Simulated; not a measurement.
SiC under load (space group I-4m2), the program with PBE with spin-orbit coupling, rigid bands. Condition of this run: biaxial stress in (001) of -5 GPa (compression positive) (the target of the relaxation). Band gap 1.16 eV, N_c = 5.07e18 cm⁻³ and N_v = 2.09e19 cm⁻³ at 300 K, conductivity masses along y (a = (0.00, 2.20, 2.16) Å; b = (2.20, 0.00, 2.16) Å; c = (2.20, 2.20, 0.00) Å) of 0.242 mₑ (electrons) and 0.746 mₑ (holes). Take k_BT = 0.02585 eV.

Question: What thermal injection velocity √(2k_BT/πm) limits a ballistic channel along the direction named?

Answer: 1.09e7 cm/s for electrons and 6.23e6 cm/s for holes, a ratio of √(m_h/m_e) = 1.76, for dilute carriers.

Question: Find the intrinsic carrier density and the intrinsic Fermi level.

Answer: n_i = √(N_c N_v) exp(−E_g/2k_BT) = 1.03e19 × exp(−22.44) = 1.9e9 cm⁻³. The level lies (k_BT/2) ln(N_v/N_c) = 18 meV from mid-gap (positive towards the conduction band). Each 0.1 eV added to the gap lowers n_i by a factor of 6.9.

Question: What built-in voltage has an abrupt junction with N_A = 1e16 and N_D = 1e18 cm⁻³, all dopants ionised?

Answer: V_bi = E_g/e − (k_BT/e) ln(N_c N_v/(N_A N_D)) = 1.16 − 0.02585 × 9.27 = 0.92 V, for the computed gap.

Rigid bands with the computed gap; masses take one relaxation time for all states. Geometry: cell and atoms relaxed with PBEsol.
